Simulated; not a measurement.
# germanium (1 1 1) on zinc-blende GaP (1 1 1) (film strained to the substrate, started from cuts of the bulks and a machine-learned relaxation; metallic at this level, with no gap by band count; slabs Ga5P5 and Ge8)

A periodic stack without vacuum, germanium (1 1 1) on zinc-blende GaP (1 1 1) (film strained to the substrate, started from cuts of the bulks and a machine-learned relaxation; metallic at this level, with no gap by band count; slabs Ga5P5 and Ge8): substrate slab Ga5P5, film Ge8, surface cells [[0, 1], [-1, 0]] and [[1, -1], [0, 1]], film strained by -4.4 and -4.4 %, outermost planes P/Ga and Ge/Ge as cut, which need not be the usual terminations.

The start was prepared with a machine-learned potential, and the result is one local minimum, with the in-plane cell held and forces under 0.04 eV/Å; the film can end far from its bulk form.

All values below come from PBE (plane waves to 420 eV, PAW). Scalar-relativistic, without spin–orbit coupling; PBE gaps are too small against experiment. Its k-point mesh 7×7×1, Fermi–Dirac width 0.05 eV.

```
Property                                                                                                          Result
--------------------------------------------------------------------------------  --------------------------------------
interface area                                                                                                   13.1 Å²
period                                                                                                           30.27 Å
heights between the nearest atoms of the two slabs at the two interfaces                                 1.61 and 1.10 Å
Ga–Ge contacts across the interfaces within 1.22 times the sum of covalent radii                          4, mean 2.80 Å
Ge–P contacts across the interfaces within 1.22 times the sum of covalent radii                           3, mean 2.50 Å
two interfaces                                                                    unlike (Ga–Ge and Ge–P contacts)
spin-polarised check at this geometry                                                            falls back to no moment
```

```
Ga5Ge8P5
1.0
    3.89400     0.00011     0.04226
   -1.94730     3.37259    -0.00107
    1.30443    -1.50946    30.27752
Ga P Ge
5 5 8
Direct
  0.87746   0.21962   0.10989
  0.18853   0.92746   0.21496
  0.49840   0.63489   0.31994
  0.80842   0.34256   0.42498
  0.11989   0.05798   0.53262
  0.90095   0.19195   0.03066
  0.20513   0.89663   0.13614
  0.51595   0.60433   0.24121
  0.82593   0.31195   0.34617
  0.13584   0.01976   0.45162
  0.09852   0.09782   0.62876
  0.77490   0.41379   0.58581
  0.40785   0.81242   0.74343
  0.08158   0.13362   0.71245
  0.73029   0.53160   0.85697
  0.40336   0.85216   0.82557
  0.24620   0.84574   0.99418
  0.64284   0.52423   0.93904
```
